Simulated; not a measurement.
MgO (model structure, from the CsCl type, Pm-3m, No. 221) was calculated with PBE0 form with 10 % exact exchange (PAW).

Numerical settings: plane-wave cutoff 460 eV, 10×10×10 k mesh, Fermi–Dirac smearing 0.01 eV, scalar-relativistic PAW data made under PBE.

Cell (relaxed with PBEsol):

```xyz
2
Lattice="2.6334 0.0000 0.0000 0.0000 2.6334 0.0000 0.0000 0.0000 2.6334" Properties=species:S:1:pos:R:3 pbc="T T T"
Mg     0.0000     0.0000     0.0000
O      1.3167     1.3167     1.3167
```

Predict the band gap and smallest direct gap on the k points sampled.


- band gap: 3.42 eV (on the SCF k mesh) (indirect)
- smallest direct gap on the k points sampled: 4.45 eV

Note: the cell keeps the symmetry of its start, so it can be a saddle point; cell and atoms aren't relaxed at this level (pressure 1.6 GPa).

A model structure was made by putting elements into a prototype or built by hand; it is no filed structure, need not be a known phase, and can be a saddle point held by its symmetry.

The program is a code for electronic structure.
